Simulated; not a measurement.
## A self-consistent single point of the (100) slab of IrO2 (cut from a parent of space group no. 136; 12 atoms in the cell) with the unnamed code

Computed with PBEsol, PAW files made with PBE (plane waves; the unnamed code).

This input was run:

Unnamed-code input:
```yaml
crystal:
  lattice:
    - [3.176710, 0.000000, 0.000000]
    - [0.000000, 4.505310, 0.000000]
    - [0.000000, 0.000000, 20.148600]
  atoms:
    - { symbol: Ir, position: [0.504363, 0.489129, 0.365576] }
    - { symbol: Ir, position: [0.014380, -0.009933, 0.477330] }
    - { symbol: Ir, position: [0.490804, 0.498275, 0.592123] }
    - { symbol: Ir, position: [-0.011724, -0.004037, 0.701809] }
    - { symbol: O, position: [-0.008775, 0.685453, 0.410047] }
    - { symbol: O, position: [-0.000498, 0.317457, 0.324316] }
    - { symbol: O, position: [0.504542, 0.206662, 0.432881] }
    - { symbol: O, position: [0.482610, 0.808765, 0.298202] }
    - { symbol: O, position: [-0.010440, 0.695599, 0.635915] }
    - { symbol: O, position: [0.006932, 0.314365, 0.548328] }
    - { symbol: O, position: [0.519329, 0.195270, 0.658480] }
    - { symbol: O, position: [0.508478, 0.802996, 0.521870] }
basis:
  ecutwfc: 420.0 eV
kpoints:
  mp_grid: { grid: [9, 6, 1] }
hamiltonian:
  xc: pbesol
  pseudopotentials: { paw: { folder: ./paw }, kind: paw }
scf:
  occupations: { method: cold, width: 0.05 eV }
output:
  forces: true
  eigenvalues: true
  stress: true
```

Output, abridged:

```
WARN dft: RAYON_NUM_THREADS=1 ignored (pool sized by the plan → 1); use --threads N
Pseudopotentials: kind: paw
Pseudopotential: Ir, paw, valence charge 17
Pseudopotential: O, paw, valence charge 6
Crystal: 12 atoms, lattice volume = 288.368 Å³
Basis set: ecut = 420 eV, 5639 PW (Γ), exchange–correlation on 48×64×270 points (8 copies of the dense FFT grid, shifted against one another)
Bands: 70, of which v1, the nominal top of the filled ones, is band 58 counted from 1 (57 counted from 0)
Symmetry: 1 space group operations
Space group: P1 (ITA 1), of the structure as read, at distance tolerance 6.6e-5 Å
k-points: 28 of 54 (time reversal used)
PAW frozen core: Ir, regenerated for the run's functional, and the local potential with it
PAW frozen core: O, regenerated for the run's functional, and the local potential with it
Initial density: superposition of atomic densities (neutral atoms: chi_scale 0, normalization atom)
Initial wavefunctions: pseudopotential atomic-orbital guess
Eigensolver: davidson
Functional: x = pbesol(κ = 0.804, μ = 0.12345679012345678), c = pbesol(β = 0.046)
SCF iter   1: F=—  HF=-51679.608823 eV  |F-HF|=—  |Δ(HF+E_count)|=         —  Δρ=1.17e-1  dr2=7.13e1  ethr=3.10e-3  ⟨swp⟩=6.0  Hψ=7158  notcnv=0  defer=1
all-band conjugate gradients solve this SCF's bands
preconditioner: auto → LDOS
SCF iter   2: F=—  HF=-51688.673965 eV  |F-HF|=—  |Δ(HF+E_count)|=    9.07e0  S|Δr|=    0.00e0  Δρ=1.91e-1  dr2=5.66e2  ethr=3.10e-3  ⟨swp⟩=4.0  Hψ=5428  notcnv=0  defer=96  recentre
SCF iter   3: F=—  HF=-51673.931964 eV  |F-HF|=—  |Δ(HF+E_count)|=    1.47e1  S|Δr|=    0.00e0  Δρ=6.76e-2  dr2=3.50e1  ethr=3.10e-3  ⟨swp⟩=3.4  Hψ=4631  notcnv=0  defer=148
SCF iter   4: F=—  HF=-51671.386355 eV  |F-HF|=—  |Δ(HF+E_count)|=    2.55e0  S|Δr|=    0.00e0  Δρ=3.24e-2  dr2=6.11e0  ethr=3.10e-3  ⟨swp⟩=2.4  Hψ=3218  notcnv=0  defer=154
SCF iter   5: F=—  HF=-51671.277579 eV  |F-HF|=—  |Δ(HF+E_count)|=   1.09e-1  S|Δr|=    0.00e0  Δρ=2.19e-2  dr2=3.29e0  ethr=3.10e-3  ⟨swp⟩=2.0  Hψ=2626  notcnv=0  defer=159
SCF iter   6: F=—  HF=-51671.132041 eV  |F-HF|=—  |Δ(HF+E_count)|=   1.46e-1  S|Δr|=    0.00e0  Δρ=8.19e-3  dr2=4.16e-1  ethr=2.83e-3  ⟨swp⟩=2.2  Hψ=2313  notcnv=0  defer=122
SCF iter   7: F=—  HF=-51671.118471 eV  |F-HF|=—  |Δ(HF+E_count)|=   1.36e-2  S|Δr|=    0.00e0  Δρ=4.80e-3  dr2=1.10e-1  ethr=3.59e-4  ⟨swp⟩=2.0  Hψ=2259  notcnv=0  defer=117
SCF iter   8: F=—  HF=-51671.115917 eV  |F-HF|=—  |Δ(HF+E_count)|=   2.55e-3  S|Δr|=    0.00e0  Δρ=2.72e-3  dr2=6.93e-2  ethr=9.51e-5  ⟨swp⟩=2.0  Hψ=2252  notcnv=0  defer=114
SCF iter   9: F=—  HF=-51671.115926 eV  |F-HF|=—  |Δ(HF+E_count)|=   8.97e-6  S|Δr|=    0.00e0  Δρ=8.18e-4  dr2=1.69e-3  ethr=5.98e-5  ⟨swp⟩=1.5  Hψ=2010  notcnv=0  defer=114
SCF iter  10: F=—  HF=-51671.115900 eV  |F-HF|=—  |Δ(HF+E_count)|=   2.63e-5  S|Δr|=    0.00e0  Δρ=7.61e-4  dr2=4.14e-3  ethr=1.46e-6  ⟨swp⟩=2.1  Hψ=2792  notcnv=0  defer=114
SCF iter  11: F=—  HF=-51671.115898 eV  |F-HF|=—  |Δ(HF+E_count)|=   1.61e-6  S|Δr|=    0.00e0  Δρ=2.50e-4  dr2=2.92e-4  ethr=1.46e-6  ⟨swp⟩=1.0  Hψ=1846  notcnv=0  defer=114
SCF iter  12: F=—  HF=-51671.115910 eV  |F-HF|=—  |Δ(HF+E_count)|=   1.23e-5  S|Δr|=    0.00e0  Δρ=1.26e-4  dr2=1.30e-4  ethr=2.52e-7  ⟨swp⟩=1.2  Hψ=1852  notcnv=0  defer=114
SCF iter  13: F=—  HF=-51671.115932 eV  |F-HF|=—  |Δ(HF+E_count)|=   2.17e-5  S|Δr|=    0.00e0  Δρ=5.71e-5  dr2=1.68e-5  ethr=1.12e-7  ⟨swp⟩=1.0  Hψ=1846  notcnv=0  defer=114
SCF iter  14: F=—  HF=-51671.116235 eV  |F-HF|=—  |Δ(HF+E_count)|=   3.03e-4  S|Δr|=    0.00e0  Δρ=2.27e-5  dr2=2.33e-6  ethr=1.45e-8  ⟨swp⟩=2.1  Hψ=2581  notcnv=0  defer=114
SCF iter  15: F=—  HF=-51671.116237 eV  |F-HF|=—  |Δ(HF+E_count)|=   1.22e-6  S|Δr|=    0.00e0  Δρ=1.01e-5  dr2=3.99e-7  ethr=2.01e-9  ⟨swp⟩=1.8  Hψ=2304  notcnv=0  defer=114
SCF iter  16: F=-51671.116237 eV  HF=-51671.116237 eV  |F-HF|=1.44e-7  |Δ(HF+E_count)|=   3.62e-7  S|Δr|=    0.00e0  Δρ=4.61e-6  dr2=7.84e-8  ethr=8.62e-11  ⟨swp⟩=13.4  Hψ=9823  notcnv=0
SCF 1 converged in 16 iterations: F = -51671.116237 eV  dr2 = 7.84e-8
SCF converged after 16 iterations
Stability not checked (fill_not_monotonic)
Free energy (F): -51671.116237 eV
Harris-Foulkes:  -51671.116237 eV  (|F-HF|=1.44e-7)
Internal energy: -51671.115491 eV  (E = F + TS)
E sigma→0 (E₀):  -51671.115989 eV
Entropy (-TS):   -0.000746 eV (-0.062 meV/atom)
Fermi energy:    2.733512 eV
Step filling:    the computed levels leave a gap of 0.0038 eV = 0.1 smearing widths
--- Per-component energies (eV) ---
  E_band       = -2233.099097
  E_kinetic    = 3472.686843
  E_local      = -95929.718650  (includes V_loc(G=0)·N_el)
  E_nonlocal   = 1196.925125
  E_hartree    = 46109.819153
  E_xc         = -1461.628985
  E_vxc        = -1724.544378  (∫ρ·V_xc dr)
  E_paw        = -37768.751873  (= ΣΔE_a)
  E_vpaw       = -1468.123323  (= ΣTr[D̂ρ^β])
  E_aug_tail   = 0.007642  (compensation charges beyond the density's cutoff)
  E_ewald      = 32708.201559
  E_core_change = 1.343696  (= ΣΔE_core)
  E_smearing   = -0.000746  (= −TS)
  E_closure    = -0.000000  (closes the sum)
  Σ components = -51671.116237   (vs F -51671.116237, Δ=0.00e0)
--- Forces (eV/Å), atoms counted from 1 ---
  atom   1  Ir    -0.60062664     5.78651753    -4.77771422
  atom   2  Ir    -0.82704559     1.54311115     0.35965220
  atom   3  Ir     1.16594799     0.52474171    -0.20485812
  atom   4  Ir     0.52965964     0.15186096    -1.61611171
  atom   5  O      0.71830370    -0.60904221    -0.12204979
  atom   6  O      0.03870140    -0.72136778     0.40589614
  atom   7  O      0.07859860    -2.55794652     2.10162384
  atom   8  O      0.23474338    -3.09904417     3.21979101
  atom   9  O      0.28393278    -0.92715050     0.12143183
  atom  10  O     -0.45552382    -0.75318976    -0.66091541
  atom  11  O     -1.09770923     0.22101787     1.45939238
  atom  12  O     -0.06897722     0.44041110    -0.28610035
  max |Σ_I F_I| component: 8.06e-5 eV/Å
--- Stress (GPa, compression-positive) ---
       -6.783145       0.374261       0.345127
        0.374261      -3.470672       1.421768
        0.345127       1.421769      -3.989695
  P = ⅓ Tr σ = -4.7478 GPa (-47.478 kbar)
  The stress holds the Pulay correction. Without it, at fixed plane waves, as pw.x and ABINIT print it: P = -4.9732 GPa
--- Band table (eV; the first three rows and the last of 28) ---
  k-point 0: bands = ["-91.3411", "-90.8593", "-90.5698", "-89.6450", "-48.3067", "-48.0446", "-47.7714", "-47.7610", "-47.6727", "-47.5008", "-47.4479", "-47.3443", "-47.2066", "-46.7169", "-46.4864", "-46.2086", "-18.2142", "-17.6555", "-17.1653", [...]
  k-point 1: bands = ["-91.3411", "-90.8593", "-90.5698", "-89.6450", "-48.3067", "-48.0446", "-47.7715", "-47.7611", "-47.6727", "-47.5010", "-47.4478", "-47.3443", "-47.2066", "-46.7170", "-46.4864", "-46.2087", "-18.1389", "-17.6374", "-17.1928", [...]
  k-point 2: bands = ["-91.3411", "-90.8593", "-90.5698", "-89.6450", "-48.3069", "-48.0445", "-47.7717", "-47.7613", "-47.6726", "-47.5013", "-47.4477", "-47.3443", "-47.2067", "-46.7172", "-46.4864", "-46.2087", "-17.9542", "-17.5771", "-17.2894", [...]
  k-point 27: bands = ["-91.3386", "-90.8569", "-90.5675", "-89.6428", "-48.3006", "-48.1446", "-47.7814", "-47.7571", "-47.7439", "-47.4880", "-47.4559", "-47.4259", "-47.1930", "-46.7136", "-46.5520", "-46.2149", "-17.3523", "-17.2156", [...]
```

The run converged in 16 iterations.

The starting cell comes from a database of computed structures (which also holds hypothetical and non-ambient phases and stackings), without a prior relaxation at this level. The slab is cut from that crystal, and its faces are unrelaxed. Its atoms were displaced at random. Spin-orbit coupling is off. Spin polarisation is off. The two faces of this cut differ, and no dipole correction was used. Forces in this geometry exceed 1 eV/Å.

Cost on one core of a shared machine: roughly 50 s.
